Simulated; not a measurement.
Start from CdS in the wurtzite structure (space group P6_3mc, No. 186; a = 4.124 Å, c = 6.708 Å). Axes: x lies along a and z along c of the hexagonal cell.

Calculations: PBEsol, spin-orbit coupling left out.

One thing is altered: the cell is scaled by 0.9880 in all directions; the atoms relax in the strained cell.

### Question
Predict the stress tensor and what it implies for the stiffness.

### Answer
Stress of the strained cell less that of the base (GPa, compression positive):
```
   2.41    0.00    0.00
   0.00    2.41    0.00
   0.00    0.00    2.41
```

Then B = −ΔP/(ΔV/V₀) with ΔV/V₀ = -0.0356 gives secant stiffness values (nonlinear terms included at this strain): B (at held cell shape, above the free-shape value) ≈ 68 GPa.

As a check, the harmonic strain energy −½ V₀ Δσ:ε is 6.7 meV/atom; the computed energy rise is 6.4 meV/atom.

No phonon test of stability was made.
